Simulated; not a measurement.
**Pressure series in MnSi**

Consider MnSi (space group P2_13, No. 198; a = 4.557 Å; ferromagnetic).

Cell and atoms are relaxed at each pressure.

Level of theory: DFT with r2SCAN, PAW potentials and a 500 eV plane-wave cutoff, no SOC.

```tsv
change	density	shortest interatomic distance
base	5.83 g/cm³	2.319 Å
pressure 0.9 GPa	5.86 g/cm³	2.316 Å
pressure 2.1 GPa	?	?
pressure 4.5 GPa	5.96 g/cm³	?
pressure 9 GPa	6.09 g/cm³	2.290 Å
pressure 15 GPa	6.26 g/cm³	2.270 Å
pressure 22.5 GPa	6.64 g/cm³	2.206 Å
```

Question: Fill in the withheld entries from the trend.

Answer: 
- pressure 2.1 GPa, density: 5.89 g/cm³
- pressure 2.1 GPa, shortest interatomic distance: 2.312 Å
- pressure 4.5 GPa, shortest interatomic distance: 2.304 Å

Between 15 and 22.5 GPa the cell shrinks abruptly, so the last row doesn't continue the smooth compression of the others; a collapse of the Mn moments is the likely cause. The magnetic state is the one reached from ferromagnetic starting moments; the real material's order can differ, and small cells can't hold many antiferromagnetic ones. Load acts through the strain it causes; cell and atoms are relaxed under it. No phonon test of stability was made. No other phases were tried under pressure.
